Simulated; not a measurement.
Take NbN in the rock salt structure (space group Fm-3m, No. 225; a = 4.422 Å; relaxed with 0.1 eV smearing) as the base. Axes: x, y, z lie along the cube axes.

Calculations: Kohn–Sham DFT with the PBE functional, run with PAW and 420 eV plane waves, no SOC, earlier PAW set.

A first run, uniaxial strain ε_yy = +1.13 %, gives secant values C11 ≈ 600 GPa and C12 ≈ 140 GPa from its stress. A second run applies biaxial strain −2.39 %, plane normal [001], relaxed out of plane.

What does linear elasticity predict for −ε⊥/ε∥ in the second run, and what does the run give?

Linear elasticity: 2 C12/C11 = 0.47. The run gives 0.47; any difference comes from nonlinear terms at these strains and numerical noise.

Stability against distortions was not tested. The final runs are not spin-polarised.
